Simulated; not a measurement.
Cost and result by functional for the adsorption energy of H on the 1x1 (100) surface of rock-salt TiC (cut with top plane C + Ti), one in a 2x2 cell, started at the site 'top C', in the program (plane waves, PAW). Single points on the PBE structure, on one kind of machine; costs are rough ratios of the slab run's core time (references not counted) to the cheapest single point. r2SCAN's cost holds its higher cutoff (500 against 420 eV). Differences are taken against r2SCAN for comparison alone: no measured value is at hand, so the table doesn't rank accuracy.

Model: 33-atom slab, 6.6 Å thick at the start under the adsorbate (thin: gaps and levels are the slab's own), 5x5x1 mesh, Fermi-Dirac 0.1 eV, dipole correction, 16 atoms held, the rest relaxed; held to the start's symmetry, so lower structures may exist; no spin, no spin-orbit, no U, no dispersion correction. At the end it is bonded to C. In PBE it is, or lies within 0.03 eV of, the lowest of the starts that converged. These notes are the PBE run's. Adsorption energies are against ½ H2(g). A negative adsorption energy means that the adsorbate is more stable on the surface than in its reference.

```
functional                     relative cost  adsorption energy (eV)  less r2SCAN (eV)
-----------------------------  -------------  ----------------------  ----------------
RPBE                                       1                   -0.32              0.19
r2SCAN                                     2                   -0.51              0.00
PBE (the relaxed run's value)              –                   -0.47              0.04
```

The values span 0.19 eV, while the single points' costs differ by a factor of roughly 2. Differences are of unrounded values.

The program is a first-principles code.
